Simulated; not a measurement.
Start from ZrO2 in the fluorite structure (space group Fm-3m, No. 225; a = 5.1159 Å). Axes: x, y, z lie along the cube axes.

Perturbation: tensor shear ε_yz = −2.16 % (engineering shear γ = -0.0432), atoms relaxed at fixed cell.

Levels (PAW): PBE (420 eV, scalar-relativistic without spin-orbit coupling); r2SCAN (500 eV, no spin-orbit coupling); HSE06 (420 eV, no spin-orbit coupling); PBE+SOC (420 eV, spin-orbit coupling included).

One geometry, relaxed with PBE, under each level:

| level | band gap | lowest conduction level above the VBM at special points | pressure |
|---|---|---|---|
| PBE | 3.31 eV | Γ 3.31 eV; X 3.75 eV; T 3.76 eV; S 3.82 eV | 0.26 GPa |
| r2SCAN | (withheld) | (withheld) | (withheld) |
| HSE06 | 4.92 eV | Γ 4.92 eV; X 5.31 eV; T 5.32 eV | – |
| PBE+SOC | 3.32 eV | Γ 3.32 eV; X 3.75 eV; T 3.76 eV; S 3.81 eV | 0.25 GPa |

Give the withheld r2SCAN results.


- r2SCAN, band gap: 3.83 eV
- r2SCAN, lowest conduction level above the VBM at special points: Γ 3.83 eV; X 4.23 eV; T 4.24 eV; S 4.31 eV
- r2SCAN, pressure: -3.61 GPa

Single points use the geometry relaxed with PBE. Their cutoffs differ, which shifts pressures a little. The hybrid gap comes from the SCF mesh plus the semilocal run's edge points and a few special points and is an upper bound. Differences between runs with and without spin-orbit coupling are approximate. The cells carry an imposed strain or load. Stability against distortions was not tested. This is not the structure that ZrO2 has at room temperature and ambient pressure. Labels are those of the standard path for the cell's own space group.
